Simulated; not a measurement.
**Worked sum: energy of one form of C over another**

We look at the energy of one form of C over another. The value is E(A) − E(B), in meV per atom.

A: C (P6₂22), 3 atoms in the cell; this is a structure built by hand that this text hasn't matched to a measured one.
```xyz
3
Lattice="2.5938 0.0000 0.0000 -1.2969 2.2463 0.0000 0.0000 0.0000 2.7875" Properties=species:S:1:pos:R:3 pbc="T T T"
C      1.2969     0.0000     0.0000
C     -0.6484     1.1231     1.8583
C      0.6484     1.1231     0.9292
```

B: C (graphite, P6₃/mmc), 4 atoms in the cell. Conventional cell: a = b = 2.4650 Å, c = 6.7411 Å, α = β = 90.00°, γ = 120.00°.

Setting: static, neutral cells (PAW) whose structures rest at the PBE+D3(BJ) level. The program runs with its PAW set soft_1. Other levels take these structures, unless marked own geometry. The lattices are those relaxed with PBE+D3(BJ), so at other levels the solids can be strained, which adds to the spread. A dispersion term (D3(BJ), or D4 for r2SCAN) was computed beside these levels and is taken off wherever the name lacks it. No phonons were computed, so the higher form may be unstable once its symmetry is let go.

Total energies of the cells in eV, at zero smearing width. They compare only within one column; the weights balance every element.

```csv
cell,atoms,weight,r2SCAN,r2SCAN+D4 (own geometry)
A: C (P6₂22),3,+4/3,-751.11211,-751.38829
B: C (graphite),4,−1,-1006.65673,-1006.96563
```

r2SCAN: 4/3 × (-751.11211) − (-1006.65673) = 5.174 eV; dividing by 4 atoms gives 1293 meV/atom.

r2SCAN+D4 (own geometry): 4/3 × (-751.38829) − (-1006.96563) = 5.115 eV; dividing by 4 atoms gives 1279 meV/atom.

What follows from the r2SCAN value: Against the thermal energy at 300 K, k_BT = 25.9 meV, the difference of 1293.5 meV per atom is 50 k_BT. To turn the order at 1000 K, where k_BT = 86.2 meV, the higher one would need 15 k_B per atom more entropy.
